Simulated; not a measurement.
## CaCl₂ (P4₂/mnm, No. 136, 6 atoms in the cell; start mp-22904; a measured phase of this formula has another space group)

These are r²SCAN-D4 (PAW) values and carry that method's errors.

Settings: plane-wave cutoff 500 eV, 6×6×10 k mesh (along the axes of the cell as run), gaussian smearing 0.02 eV, scalar-relativistic PAW data made under PBE.

Cell (relaxed at this level):

```yaml
crystal:
  lattice:
    - [6.37622, 0.00000, 0.00000]
    - [0.00000, 6.37622, 0.00000]
    - [0.00000, 0.00000, 4.15462]
  atoms:
    - { symbol: Ca, position: [0.50000, 0.50000, 0.50000] }
    - { symbol: Ca, position: [0.00000, 0.00000, 0.00000] }
    - { symbol: Cl, position: [0.69726, 0.69726, 0.00000] }
    - { symbol: Cl, position: [0.30274, 0.30274, 0.00000] }
    - { symbol: Cl, position: [0.80274, 0.19726, 0.50000] }
    - { symbol: Cl, position: [0.19726, 0.80274, 0.50000] }
```

| Item | Value |
|---|---|
| band gap | 5.92 eV (on the SCF k mesh) |

Note: the relaxation could not lower the start's symmetry, so the cell can be a saddle point above a distorted one.

The computed numbers hold no vibrational or temperature effects.

Cost on a shared machine: around 90 core-seconds (rough).

A start named mp-… is a Materials Project structure, which need not be a measured phase.
